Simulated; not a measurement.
**Response to strain in KNbO3**

The parent structure is KNbO$_{3}$ (space group P4mm, No. 99; a = 3.9750 Å, c = 4.1102 Å). Axes: x, y, z lie along a, b, c of the conventional cell.

Strains are applied to the cell and any free atomic positions relax; under biaxial strain the out-of-plane vector relaxes too.

Levels (PAW, earlier PAW set): r2SCAN (500 eV, no SOC); HSE06 (420 eV, scalar-relativistic without spin-orbit coupling).

Band gaps by level, all at the geometries relaxed with r2SCAN:

```csv
case,r2SCAN,HSE06
base,2.01 eV,2.91 eV
"biaxial strain +0.52 %, plane normal [001], relaxed out of plane",1.97 eV,2.87 eV
isotropic strain −2.40 %,2.16 eV,3.07 eV
uniaxial strain ε_yy = +1.43 %,1.96 eV,2.86 eV
```

Single points use the geometry relaxed with r2SCAN. The hybrid gap comes from the SCF mesh plus the semilocal run's edge points and a few special points and is an upper bound. Whether these cells are dynamically stable was not tested. This is not the structure that KNbO3 has at room temperature and ambient pressure.
